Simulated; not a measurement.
**What Al vacancy does to TiAl3**

Consider a 28-atom supercell of TiAl$_{3}$ (space group I4/mmm, No. 139; a = 3.8162 Å, c = 8.5513 Å) at its relaxed geometry.

It is then changed as follows: a neutral Al vacancy on the 2b site (one of two inequivalent Al sites), atoms relaxed at fixed cell, starting from a slightly rattled geometry.

Computed with Kohn–Sham DFT with the PBEsol functional, run with PAW and 420 eV plane waves, no spin-orbit coupling. Γ-centred 4×5×5 mesh, Fermi–Dirac width 0.05 eV.

```json
{
 "pressure": "-0.6 GPa (base 0.0 GPa)",
 "mean_distance_from_the_defect_site_to_its_nearest_host_atoms": "273 pm (base 270 pm)"
}
```

Cost of the whole job for the changed cell (relaxation, final SCF and bands): about 18 core-minutes (a rough figure).

In so small a cell the defect repeats every 7 to 9 Å: this is an ordered compound, not a dilute defect. The final runs are not spin-polarised. The defect cell is not spin-polarised.
